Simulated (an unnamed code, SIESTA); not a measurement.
An unnamed-code input for a self-consistent single point of YMg3 (P6_3/mmc, 8 atoms in the cell) (DFT, LDA (PW92), plane waves, PAW files made with PBE):

Unnamed-code input:
```yaml
# YMg3
crystal:
  lattice:
    - [6.684930, 0.000000, 0.000000]
    - [-3.342465, 5.789319, 0.000000]
    - [0.000000, 0.000000, 5.167030]
  atoms:
    - { symbol: Y, position_ang: [3.342468, 1.929771, 1.291757] }
    - { symbol: Y, position_ang: [-0.000003, 3.859548, 3.875272] }
    - { symbol: Mg, position_ang: [-0.000000, 1.882860, 1.291757] }
    - { symbol: Mg, position_ang: [3.342465, 3.906459, 3.875272] }
    - { symbol: Mg, position_ang: [5.054325, 0.941430, 3.875272] }
    - { symbol: Mg, position_ang: [-1.711860, 4.847889, 1.291757] }
    - { symbol: Mg, position_ang: [1.711860, 4.847889, 1.291757] }
    - { symbol: Mg, position_ang: [1.630605, 0.941430, 3.875272] }
basis:
  ecutwfc: 30.9 Ry
kpoints:
  mp_grid: { grid: [4, 4, 5] }
hamiltonian:
  xc: lda
  pseudopotentials: { paw: { folder: ./paw }, kind: paw }
scf:
  occupations: { method: gaussian, width: 0.0147 Ry }
output:
  forces: true
  eigenvalues: true
  stress: true
```

Question: Write the same calculation as an input for SIESTA.

Answer: One input that does it (others would too):

```
# files in the folder: Y.psml Mg.psml (PseudoDojo LDA standard)
SystemName  YMg3
SystemLabel ymg3

NumberOfAtoms                8
NumberOfSpecies              2
%block ChemicalSpeciesLabel
  1 39 Y
  2 12 Mg
%endblock ChemicalSpeciesLabel
LatticeConstant              1.0 Ang
%block LatticeVectors
     6.684930000    0.000000000    0.000000000
    -3.342465000    5.789319000    0.000000000
     0.000000000    0.000000000    5.167030000
%endblock LatticeVectors
AtomicCoordinatesFormat      ScaledCartesian
%block AtomicCoordinatesAndAtomicSpecies
     3.342468342    1.929771070    1.291757500  1
    -0.000003342    3.859547930    3.875272500  1
    -0.000000000    1.882860218    1.291757500  2
     3.342465000    3.906458782    3.875272500  2
     5.054325162    0.941430109    3.875272500  2
    -1.711860162    4.847888891    1.291757500  2
     1.711860162    4.847888891    1.291757500  2
     1.630604838    0.941430109    3.875272500  2
%endblock AtomicCoordinatesAndAtomicSpecies

XC.functional                LDA
XC.authors                   PW92
PAO.BasisSize                TZP
PAO.EnergyShift              0.01 Ry
MeshCutoff                   350 Ry
%block kgrid.MonkhorstPack
    4   0   0  0.0
    0   4   0  0.0
    0   0   5  0.0
%endblock kgrid.MonkhorstPack
OccupationFunction           MP
OccupationMPOrder            0
ElectronicTemperature        0.2 eV

MaxSCFIterations             150
SCF.Mixer.Method             Pulay
SCF.Mixer.Weight             0.1
SCF.Mixer.History            8
SCF.DM.Tolerance             1.0E-05
Diag.ParallelOverK           true
WriteForces                  true
Charge.Mulliken              end
```

Basis settings and potentials, where a program has them, do not carry over. This input uses DFT, LDA PW92, numerical atomic orbitals TZP, PseudoDojo LDA standard norm-conserving potentials (rewritten from UPF to PSML). LDA parametrisations can differ slightly between programs. The width in Ry is rounded to four decimals.

The starting cell comes from a database of computed structures (which also holds hypothetical and non-ambient phases and stackings), without a prior relaxation at this level.
